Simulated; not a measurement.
Lattice thermal conductivity of C in the diamond structure at 300 K from a three-phonon Boltzmann calculation with natural isotopes (plane waves, PAW). Reference run: PBEsol, third-order constants from a 54-atom supercell out to 3.2 Å, harmonic mesh 6×6×6, k mesh 6×6×6, scattering mesh 25×25×25.

```tsv
run	highest ν (THz)	κ (W/m/K)
PBEsol, reference	39.81	2650
PBEsol, denser conductivity mesh	39.81	2670
PBEsol, k mesh 12 in place of 6	39.74	…
PBEsol, k mesh 12, longer pair cutoff and denser conductivity mesh (3.7 Å)	39.74	2670
PBEsol, longer pair cutoff (3.7 Å)	39.81	2660
PBEsol, shorter pair cutoff (2.7 Å)	39.81	2730
PBEsol, third-order supercell 4, harmonic q mesh 8 and k mesh 8 in place of 3, 6 and 6	39.76	2620
```

Question: What belongs in the gaps?

Answer: 
- PBEsol, k mesh 12 in place of 6, κ (W/m/K): 2650

The program is an electronic-structure code.
